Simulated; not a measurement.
Consider a (001) superlattice of 4 double layers of MgS and 12 of CdS (both in the zinc blende type), in-plane lattice that of Ge; the cell holds Mg4S16Cd12 (MgS and CdS held in this type, which need not be the stable form). Offsets are the edge of CdS less that of MgS.

Methods: PBE (plane waves to 420 eV, PAW); HSE06 (plane waves to 420 eV, PAW). Geometries and values that name no level are of the first. No spin–orbit coupling; PBE gaps are too small against experiment. Its k-point mesh 6×6×1, Fermi–Dirac width 0.01 eV. HSE06 ran on meshes of its own (5×5×4, 5×5×3); its edges and gaps are taken over the mesh and over extra points off it, mostly where PBE has its edges.

Question: Predict its period, gap and band alignment.

Answer: 
- period = 48.11 Å
- in-plane lattice vector = 4.078 Å
- strain of bulk MgS held on this lattice, in plane and along the normal = +1.20 %, then -1.73 %
- strain of bulk CdS held on this lattice, in plane and along the normal = -2.68 %, then +3.72 %
- PBE gap of the superlattice over the mesh and listed points off it = 1.15 eV
- valence offset, CdS less MgS (PBE) = +0.76 eV
- valence offset, CdS less MgS (HSE06 edges on the PBE line-up) = +0.84 eV
